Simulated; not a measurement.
Output of an unnamed-code run (abridged):

```
WARN dft: RAYON_NUM_THREADS=1 ignored (pool sized by the plan → 1); use --threads N
Pseudopotentials: kind: paw
Pseudopotential: Sr, paw, valence charge 10
Pseudopotential: Cl, paw, valence charge 7
Crystal: 3 atoms, lattice volume = 85.731 Å³
Basis set: ecut = 420 eV, 1687 PW (Γ)
Bands: 16, of which v1, the nominal top of the filled ones, is band 12 counted from 1 (11 counted from 0)
Symmetry: 48 space group operations
Space group: Fm-3m (ITA 225), of the structure as read, at distance tolerance 4.4e-5 Å
k-points: 29 of 512
PAW frozen core: Sr, regenerated for the run's functional, and the local potential with it
PAW frozen core: Cl, regenerated for the run's functional, and the local potential with it
Initial density: superposition of atomic densities (chi_scale 0.1, normalization cell, long waves kept (reshape's long-wave potential 0.00 eV rms))
Initial wavefunctions: pseudopotential atomic-orbital guess
Eigensolver: davidson
Functional: x = slater, c = lda
SCF iter   1: F=—  HF=-5541.302405 eV  |F-HF|=—  |Δ(HF+E_count)|=         —  Δρ=4.26e-2  dr2=3.01e0  ethr=3.10e-3  ⟨swp⟩=10.4  Hψ=3614  notcnv=0
all-band conjugate gradients solve this SCF's bands
preconditioner: auto → none
SCF iter   2: F=—  HF=-5540.103144 eV  |F-HF|=—  |Δ(HF+E_count)|=    1.20e0  Δρ=1.27e-2  dr2=2.01e-1  ethr=3.10e-3  ⟨swp⟩=4.7  Hψ=1390  notcnv=0
SCF iter   3: F=—  HF=-5540.038399 eV  |F-HF|=—  |Δ(HF+E_count)|=   6.47e-2  Δρ=4.39e-3  dr2=1.68e-2  ethr=8.39e-4  ⟨swp⟩=2.1  Hψ=770  notcnv=0
SCF iter   4: F=—  HF=-5540.036658 eV  |F-HF|=—  |Δ(HF+E_count)|=   1.74e-3  Δρ=1.44e-3  dr2=1.55e-3  ethr=7.00e-5  ⟨swp⟩=3.9  Hψ=984  notcnv=0
SCF iter   5: F=—  HF=-5540.036836 eV  |F-HF|=—  |Δ(HF+E_count)|=   1.77e-4  Δρ=1.43e-4  dr2=1.59e-5  ethr=6.47e-6  ⟨swp⟩=3.9  Hψ=989  notcnv=0
SCF iter   6: F=—  HF=-5540.036853 eV  |F-HF|=—  |Δ(HF+E_count)|=   1.73e-5  Δρ=2.43e-5  dr2=3.55e-7  ethr=6.63e-8  ⟨swp⟩=2.2  Hψ=684  notcnv=0
SCF iter   7: F=-5540.036853 eV  HF=-5540.036853 eV  |F-HF|=2.50e-9  |Δ(HF+E_count)|=   1.63e-8  Δρ=3.67e-6  dr2=5.30e-9  ethr=4.17e-10  ⟨swp⟩=8.0  Hψ=2795  notcnv=0
SCF 1 converged in 7 iterations: F = -5540.036853 eV  dr2 = 5.30e-9
SCF converged after 7 iterations
Free energy (F): -5540.036853 eV
Harris-Foulkes:  -5540.036853 eV  (|F-HF|=2.50e-9)
Internal energy: -5540.036853 eV  (E = F + TS)
E sigma→0 (E₀):  -5540.036853 eV
Fermi energy:    5.197167 eV
--- Per-component energies (eV) ---
  E_band       = -154.583171
  E_kinetic    = 537.725822
  E_local      = -1200.505765  (includes V_loc(G=0)·N_el)
  E_nonlocal   = 302.750635
  E_hartree    = 323.524222
  E_xc         = -386.578900
  E_vxc        = -388.285794  (∫ρ·V_xc dr)
  E_paw        = -3843.024172  (= ΣΔE_a)
  E_vpaw       = -53.317504  (= ΣTr[D̂ρ^β])
  E_aug_tail   = 0.000215  (compensation charges beyond the density's cutoff)
  E_ewald      = -1274.604030
  E_core_change = 0.675119  (= ΣΔE_core)
  E_smearing   = -0.000000  (= −TS)
  E_closure    = 0.000000  (closes the sum)
  Σ components = -5540.036853   (vs F -5540.036853, Δ=0.00e0)
--- Forces (eV/Å), atoms counted from 1 ---
  atom   1  Sr     0.00000000     0.00000000    -0.00000000
   [... zero for the other atoms too ...]
  max |Σ_I F_I| component: 1.45e-18 eV/Å
--- Stress (GPa, compression-positive) ---
       -3.134920       0.000000       0.000000
       -0.000000      -3.134920       0.000000
        0.000000       0.000000      -3.134920
  P = ⅓ Tr σ = -3.1349 GPa (-31.349 kbar)
  The stress holds the Pulay correction. Without it, at fixed plane waves, as pw.x and ABINIT print it: P = -3.1404 GPa
--- Band table (eV; the first three rows and the last of 29) ---
  k-point 0: bands = ["-29.9925", "-12.0145", "-12.0145", "-12.0145", "-10.4555", "-9.5979", "0.6194", "0.6194", "0.6194", "2.4273", "2.4273", "2.4273", "7.6141", "8.6053", "8.6053", "11.3867"]
  k-point 1: bands = ["-29.9921", "-12.0688", "-12.0166", "-12.0166", "-10.3634", "-9.6324", "0.6776", "0.6776", "0.7281", "2.2275", "2.3381", "2.3381", "7.9783", "8.7301", "8.7301", "10.7076"]
  k-point 2: bands = ["-29.9909", "-12.1790", "-12.0217", "-12.0217", "-10.1755", "-9.6973", "0.8368", "0.8368", "0.9841", "1.8100", "2.1156", "2.1156", "8.7697", "8.9921", "8.9921", "10.2328"]
  k-point 28: bands = ["-29.9883", "-12.2155", "-12.2155", "-12.0490", "-9.7848", "-9.7848", "0.2476", "0.4983", "1.5389", "1.5389", "2.4512", "2.6661", "8.6789", "9.4894", "9.7428", "9.7428"]
```

The structure:

```xyz
3
Lattice="0.0000 3.4997 3.4997 3.4997 0.0000 3.4997 3.4997 3.4997 0.0000" Properties=species:S:1:pos:R:3 pbc="T T T"
Sr     0.0000     0.0000     0.0000
Cl     5.2496     5.2496     5.2496
Cl     1.7499     1.7499     1.7499
```

Task: Reconstruct the input of this run.

Result: Other spellings and defaults could give the same log, and not every line can be read from it. The input that was run (DFT, LDA (PW92), plane waves, PAW files made with PBE):

Unnamed-code input:
```yaml
crystal:
  lattice:
    - [0.000000, 3.499745, 3.499745]
    - [3.499745, 0.000000, 3.499745]
    - [3.499745, 3.499745, 0.000000]
  atoms:
    - { symbol: Sr, position: [0.000000, 0.000000, 0.000000] }
    - { symbol: Cl, position: [0.750000, 0.750000, 0.750000] }
    - { symbol: Cl, position: [0.250000, 0.250000, 0.250000] }
basis:
  ecutwfc: 420.0
kpoints:
  mp_grid: { grid: [8, 8, 8] }
hamiltonian:
  xc: lda
  pseudopotentials: { paw: { folder: ./paw }, kind: paw }
scf:
  occupations: { method: fermi_dirac, width: 0.01 }
output:
  forces: true
  eigenvalues: true
  stress: true
```

The starting cell comes from a database of computed structures (which also holds hypothetical and non-ambient phases and stackings), without a prior relaxation at this level. With a pressure of about -3 GPa the cell is away from its equilibrium volume at this level. The unnamed code's pressure includes its estimate of the finite-basis (Pulay) stress.

The unnamed code is an electronic-structure program.
